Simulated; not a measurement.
InN under a change: x(Ga) = 0.5, 8 atoms, Pmn2_1

Start from InN in the wurtzite structure (space group P6_3mc, No. 186; a = 3.5369 Å, c = 5.7136 Å).

The other end (x = 1) is GaN in the wurtzite structure (space group P6_3mc, No. 186): 11.37 Å³/atom, gap 1.88 eV.

One thing is altered: Ga replaces 50.0 % of the In, ordered in a cell of 8 atoms (starting symmetry Pmn2_1) and fully relaxed.

Computed with PBEsol (PAW; 420 eV plane waves; no spin-orbit coupling). Γ-centred 10×6×6 mesh, Fermi–Dirac width 0.05 eV, for the changed cell.

The volume per atom decreases by 2.19 Å³ (15.48 Å³ → 13.29 Å³) and the shortest interatomic distance decreases by 0.431 bohr, from 4.075 bohr to 3.644 bohr. The band gap becomes 0.42 eV (base: zero) and the gap character (in this cell's own zone, which can be folded) comes out as direct at Γ. The electron mass is 0.058 mₑ along a, 0.079 mₑ along b, 0.073 mₑ along c (at Γ) and the valence-band top at Γ (three highest levels, from the VBM) amounts to 0.00, -0.24, -0.25 eV. The mixing energy amounts to +0.05 eV/atom (to 0.01 eV only: unlike meshes or grids) and the deviation of the volume from the linear (Vegard-type) interpolation is -1.0 %. The mean first-shell distances amounts to In–N 2.137 Å (end compound 2.156 Å), Ga–N 1.977 Å (end compound 1.946 Å).

Final structure:

```xyz
8
Lattice="3.3429 0.0000 0.0000 0.0000 5.8786 0.0000 0.0000 0.0000 5.4091" Properties=species:S:1:pos:R:3 pbc="T T T"
Ga     1.6714     5.4080     5.3919
In     0.0000     2.3851     5.3945
Ga     0.0000     0.4706     2.6874
In     1.6714     3.4935     2.6899
N      1.6714     5.5294     1.9618
N      0.0000     2.3148     2.1247
N      0.0000     0.3492     4.6663
N      1.6714     3.5638     4.8292
```

These are small ordered cells, not random alloys; other orderings at the same x differ. Effective masses come from finite differences of ±0.01 Å⁻¹. No phonon test of stability was made. The final runs are not spin-polarised. The zero or small gap of InN can change with the level of theory. k-point labels follow each cell's own Brillouin zone.
